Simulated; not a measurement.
This concerns the energy of the reaction as written. Reaction: 2 cell B → cell A. Negative: the products are lower in energy.

Cell A: a slab of Al2O3 (corundum, R-3c) cut along (0001), 20 atoms, hexagonal cell of 4.81 Å (20.0 Å²), symmetry P-3, 6.7 Å thick under 18 Å of vacuum, in-plane vectors held at the crystal's; planes from bottom to top: AlO3 | Al2 | O3 | Al2 | O3 | Al2 | AlO3; added, foreign or displaced atoms, within the planes: two times Al bound to 3 O at 1.70 Å; spin state with PBE: run without spin, k-point mesh 7×7×1.
```
Al2O3
1.0
    4.80801     0.00000     0.00000
   -2.40401     4.16386     0.00000
    0.00000     0.00000    24.25033
Al O
8 12
Direct
  0.00000   0.00000   0.41240
  0.66667   0.33333   0.59942
  0.66667   0.33333   0.49159
  0.33333   0.66667   0.63898
  0.00000   0.00000   0.58760
  0.66667   0.33333   0.36102
  0.33333   0.66667   0.40058
  0.33333   0.66667   0.50841
  0.30772   0.98477   0.36482
  0.01523   0.32294   0.36482
  0.67706   0.69228   0.36482
  0.97950   0.33594   0.54584
  0.66406   0.64355   0.54584
  0.35645   0.02050   0.54584
  0.69228   0.01523   0.63518
  0.98477   0.67706   0.63518
  0.32294   0.30772   0.63518
  0.02050   0.66406   0.45416
  0.33594   0.35645   0.45416
  0.64355   0.97950   0.45416
```

Cell B: a sheet of composition Al4O6 laid out as a (0001) plane of Al2O3 (corundum, R-3c), 10 atoms, hexagonal cell of 4.81 Å (20.0 Å²), symmetry P-31m, 2.8 Å thick under 17 Å of vacuum, in-plane vectors held at the crystal's; planes from bottom to top: AlO3 | Al2 | AlO3; added, foreign or displaced atoms, within the planes: two times Al bound to 3 O at 1.71 Å; a model cell; spin state with PBE: run without spin, k-point mesh 7×7×1.
```
Al2O3
1.0
    4.80801     0.00000     0.00000
   -2.40401     4.16386     0.00000
    0.00000     0.00000    19.87767
Al O
4 6
Direct
  0.00000   0.00000   0.50000
  0.66667   0.33333   0.56997
  0.66667   0.33333   0.43003
  0.33333   0.66667   0.50000
  0.31632   0.98299   0.44548
  0.01701   0.33333   0.44548
  0.66667   0.68368   0.44548
  0.01702   0.68368   0.55452
  0.31632   0.33334   0.55452
  0.66666   0.98298   0.55452
```

All numbers come from an electronic-structure code, plane waves with PAW, its PAW set soft_1, cutoff 420 eV, 500 eV for r2SCAN. The structures are at rest with PBE, within the held lattices; other levels are single points on them. HSE06 runs on coarser k-point meshes, mended by the PBE difference between the two meshes. Neutral cells; Fermi-Dirac smearing of at most 0.05 eV in the solids, energies taken to zero width. The lattices are those relaxed with PBE or held as stated, so at other levels the solids can be strained, which adds to the spread. Larger cells are relaxed from a start prepared with the learned potential CHGNet till forces fall under 0.03 eV/Å, which some starts already meet. A dispersion term (D3(BJ), or D4 for r2SCAN) was computed beside these levels and is taken off wherever the name lacks it. Static lattices, no vibrational contributions. Cells are local rest points, mostly with their start's symmetry. No correction for cell size. Cell A has symmetry P-3 and got no random move, so less symmetric positions, which may lie lower, weren't tried. Cell B has symmetry P-31m and got no random move, so less symmetric positions, which may lie lower, weren't tried.

Problem. Predict the value from r2SCAN.

Solution. -5.11 eV, for 2 cell B → cell A.

Problem. What do the other levels give, and how wide is the spread?

Solution. 
```
Level  value (eV)  less r2SCAN
-----  ----------  -----------
PBE         -4.41         0.70
HSE06       -4.82         0.29
```

The levels span 0.70 eV, from r2SCAN (-5.11) to PBE (-4.41).
